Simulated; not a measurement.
Base system: a 16-atom supercell of GaP in the zinc blende structure (space group F-43m, No. 216) at its relaxed geometry.

```xyz
16
Lattice="0.0000 5.4514 5.4514 5.4514 0.0000 5.4514 5.4514 5.4514 0.0000" Properties=species:S:1:pos:R:3 pbc="T T T"
P      4.0885     4.0885     4.0885
P      6.8142     6.8142     4.0885
P      6.8142     4.0885     6.8142
P      9.5399     6.8142     6.8142
P      4.0885     6.8142     6.8142
P      6.8142     9.5399     6.8142
P      6.8142     6.8142     9.5399
P      9.5399     9.5399     9.5399
Ga     0.0000     0.0000     0.0000
Ga     2.7257     2.7257     0.0000
Ga     2.7257     0.0000     2.7257
Ga     5.4514     2.7257     2.7257
Ga     0.0000     2.7257     2.7257
Ga     2.7257     5.4514     2.7257
Ga     8.1771     8.1771     5.4514
Ga     5.4514     5.4514     5.4514
```

The values are results of r2SCAN/PAW, no spin-orbit coupling, not measurements.

For the base:

Mean distance from the defect site to its nearest host atoms: 2.36 Å
Pressure: 0.0 GPa

The change: one Ga atom is replaced by P, atoms relaxed at fixed cell, starting from a slightly rattled geometry.

Tabulated Pauling electronegativity and covalent radius: Ga 1.81, 1.22 Å; P 2.19, 1.07 Å.

Problem. Predict the new mean distance from the defect site to its nearest host atoms, largest displacement of a host atom from its site in the perfect cell and pressure.

Solution. The mean distance from the defect site to its nearest host atoms grows by 0.01 Å (2.36 Å → 2.37 Å); the largest displacement of a host atom from its site in the perfect cell is 0.01 Å; the pressure hardly moves (0.0 GPa → 0.1 GPa).

The cell is small, so the values are those of an ordered compound at a high defect concentration; dilute-limit values will differ. The 4×4×4 k-mesh was chosen for an insulator and is coarse if the defect closes the gap. Seeded moments were not kept for P on a Ga site (antisite). The defect cell is spin-polarised and ends with 0.0 μB.
